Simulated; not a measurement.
Consider RbCl in the rock salt structure (space group Fm-3m, No. 225; a = 6.6978 Å). Axes: x, y, z lie along the cube axes.

Computed with PBE (PAW; 420 eV plane waves; without spin-orbit coupling).

Strains are applied to the cell and any free atomic positions relax; under biaxial strain the out-of-plane vector relaxes too.

One change was made to it. Results:

The electron mass goes from 0.44 mₑ (at Γ) to 0.40 mₑ along k, 0.44 mₑ across (at Γ); the energy increases by 9.6 meV/atom; the band gap rises by 0.139 eV, from 4.84 eV to 4.97 eV.

Q: Which of these changes matches the shifts?
A. biaxial strain −3.15 %, plane normal [001], relaxed out of plane
B. isotropic strain −0.58 %
C. isotropic strain −5.71 %
D. strain tensor (xx, yy, zz, yz, xz, xy) = (+0.62, −1.94, +1.08, +1.91, +0.37, −1.00) %

A: A, biaxial strain −3.15 %, plane normal [001], relaxed out of plane. For comparison, the band gap in the other runs: isotropic strain −5.71 % gives 5.43 eV; strain tensor (xx, yy, zz, yz, xz, xy) = (+0.62, −1.94, +1.08, +1.91, +0.37, −1.00) % gives 4.80 eV; isotropic strain −0.58 % gives 4.89 eV.

Effective masses come from finite differences of ±0.01 Å⁻¹. Along k means along the line from Γ to the band edge. Stability against distortions was not tested.
